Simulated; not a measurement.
Start of a relaxation of MnP-type NiSi (0 1 0) on wurtzite ZnO (1 1 0) (film strained to the substrate, faces as cut), prepared with a machine-learned potential:

```
CELL_PARAMETERS angstrom
      5.68024     0.00000    -0.11593
      0.00000     5.29379     0.07027
      0.88887    -1.42271    23.13910
ATOMIC_POSITIONS crystal
  Zn 0.92843 0.50035 0.02406
  Zn 0.46539 0.99994 0.02376
  O  0.82911 0.89377 0.03488
  O  0.56567 0.39502 0.03438
  Zn 0.37224 0.53524 0.10265
  Zn 0.02089 0.03418 0.10189
  O  0.35251 0.91241 0.10418
  O  0.04087 0.41162 0.10341
  Zn 0.86507 0.54816 0.17333
  Zn 0.52572 0.04850 0.17301
  O  0.85843 0.92675 0.17449
  O  0.53188 0.42694 0.17400
  Zn 0.36236 0.56152 0.24522
  Zn 0.02600 0.06138 0.24449
  O  0.36005 0.94089 0.24537
  O  0.02824 0.44068 0.24464
  Zn 0.86153 0.57434 0.31649
  Zn 0.52543 0.07434 0.31595
  O  0.85945 0.95353 0.31624
  O  0.52750 0.45347 0.31571
  Zn 0.36180 0.58706 0.38808
  Zn 0.02485 0.08629 0.38723
  O  0.35776 0.96494 0.38726
  O  0.02920 0.46428 0.38638
  Zn 0.86695 0.59521 0.45945
  Zn 0.52091 0.09755 0.45837
  O  0.85072 0.97147 0.45692
  O  0.53628 0.47369 0.45644
  Zn 0.40622 0.57168 0.53589
  Zn 0.98460 0.06884 0.53422
  O  0.33397 0.00297 0.52833
  O  0.05896 0.49597 0.52682
  Ni 0.64359 0.67118 0.61624
  Ni 0.75716 0.16935 0.61864
  Ni 0.14766 0.21015 0.67353
  Ni 0.25157 0.70889 0.67114
  Si 0.00142 0.50235 0.60240
  Si 0.39680 0.01001 0.60267
  Si 0.52012 0.39055 0.68175
  Si 0.88112 0.88041 0.68002
  Ni 0.64078 0.70185 0.75003
  Ni 0.76829 0.20067 0.74730
  Ni 0.14005 0.23334 0.81601
  Ni 0.26541 0.73001 0.81709
  Si 0.03464 0.53094 0.74583
  Si 0.37126 0.02250 0.74464
  Si 0.53148 0.39868 0.81796
  Si 0.87732 0.90798 0.81825
  Ni 0.64570 0.72253 0.88867
  Ni 0.75451 0.22330 0.89062
  Ni 0.14016 0.25999 0.94997
  Ni 0.25881 0.76060 0.95022
  Si 0.02140 0.54843 0.88603
  Si 0.37740 0.04728 0.88457
  Si 0.50568 0.43152 0.96075
  Si 0.89158 0.92998 0.96057
```

These are PBE (plane waves to 420 eV, PAW) values and carry that method's errors. Spin–orbit coupling is left out; the runs are not spin-polarised. Its k-point mesh 5×5×1, Fermi–Dirac width 0.05 eV.

Held fixed: cell quantities a, b, gamma; free forces relaxed under 0.04 eV/Å.

**Question.** What does it relax into, and how much energy is released?

**Answer.** The energy falls by 1.043 eV, and the end has space group P1.

```
CELL_PARAMETERS angstrom
      5.67901     0.00107    -0.16559
      0.00215     5.29193     0.15689
      0.67952    -1.03896    22.81599
ATOMIC_POSITIONS crystal
  Zn 0.94959 0.51148 0.02484
  Zn 0.44519 0.01143 0.02484
  O  0.80605 0.89649 0.03127
  O  0.58860 0.39647 0.03122
  Zn 0.38287 0.53021 0.10061
  Zn 0.01196 0.03018 0.10058
  O  0.34502 0.90531 0.10314
  O  0.04978 0.40529 0.10309
  Zn 0.87128 0.53413 0.17321
  Zn 0.52368 0.03413 0.17319
  O  0.85606 0.91206 0.17244
  O  0.53884 0.41206 0.17241
  Zn 0.36823 0.53720 0.24434
  Zn 0.02688 0.03719 0.24431
  O  0.36002 0.91604 0.24495
  O  0.03503 0.41602 0.24490
  Zn 0.86854 0.54196 0.31666
  Zn 0.52671 0.04195 0.31664
  O  0.85974 0.92059 0.31602
  O  0.53544 0.42059 0.31599
  Zn 0.37269 0.54837 0.38789
  Zn 0.02259 0.04836 0.38788
  O  0.35441 0.92565 0.38854
  O  0.04079 0.42566 0.38850
  Zn 0.88229 0.55224 0.45954
  Zn 0.51316 0.05242 0.45949
  O  0.84162 0.93038 0.45708
  O  0.55365 0.43053 0.45706
  Zn 0.45244 0.48677 0.53842
  Zn 0.94307 0.98706 0.53836
  O  0.29758 0.07901 0.53311
  O  0.09807 0.57911 0.53306
  Ni 0.64593 0.72076 0.61545
  Ni 0.74955 0.22084 0.61547
  Ni 0.13831 0.24616 0.67295
  Ni 0.25705 0.74608 0.67296
  Si 0.00417 0.53597 0.60228
  Si 0.39138 0.03584 0.60231
  Si 0.50513 0.41600 0.67609
  Si 0.89029 0.91595 0.67603
  Ni 0.63788 0.73474 0.74310
  Ni 0.75730 0.23464 0.74310
  Ni 0.13732 0.24953 0.82062
  Ni 0.25769 0.74950 0.82061
  Si 0.03303 0.55594 0.74730
  Si 0.36211 0.05593 0.74729
  Si 0.53354 0.42874 0.81645
  Si 0.86147 0.92872 0.81645
  Ni 0.63861 0.73911 0.89125
  Ni 0.75618 0.23907 0.89123
  Ni 0.14429 0.26327 0.94847
  Ni 0.25036 0.76320 0.94850
  Si 0.00594 0.56836 0.88761
  Si 0.38882 0.06829 0.88760
  Si 0.50306 0.44627 0.96087
  Si 0.89160 0.94623 0.96089
```
